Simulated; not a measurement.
# Rh: response to strain

Take Rh in the fcc (Cu type) structure (space group Fm-3m, No. 225; a = 3.755 Å; relaxed with 0.1 eV smearing) as the base. Axes: x, y, z lie along the cube axes.

Strains are applied to the cell and any free atomic positions relax; under biaxial strain the out-of-plane vector relaxes too.

Computed with DFT with LDA, PAW potentials and a 420 eV plane-wave cutoff, scalar-relativistic without spin-orbit coupling.

Candidates:
(a) biaxial strain −1.25 %, plane normal [111], relaxed out of plane
(b) biaxial strain +0.83 %, plane normal [111], relaxed out of plane
(c) biaxial strain −2.50 %, plane normal [111], relaxed out of plane
(d) biaxial strain −0.83 %, plane normal [111], relaxed out of plane
(e) biaxial strain +2.08 %, plane normal [111], relaxed out of plane

Question: Order them by out-of-plane strain, highest first.

Answer: (c) biaxial strain −2.50 %, plane normal [111], relaxed out of plane (+1.44 %), (a) biaxial strain −1.25 %, plane normal [111], relaxed out of plane (+0.71 %), (d) biaxial strain −0.83 %, plane normal [111], relaxed out of plane (+0.47 %), (b) biaxial strain +0.83 %, plane normal [111], relaxed out of plane (-0.46 %), (e) biaxial strain +2.08 %, plane normal [111], relaxed out of plane (-1.13 %)

Whether these cells are dynamically stable was not tested. All final runs are without spin polarisation. Rh lies near a magnetic instability that expansion can trigger; it was not tested.
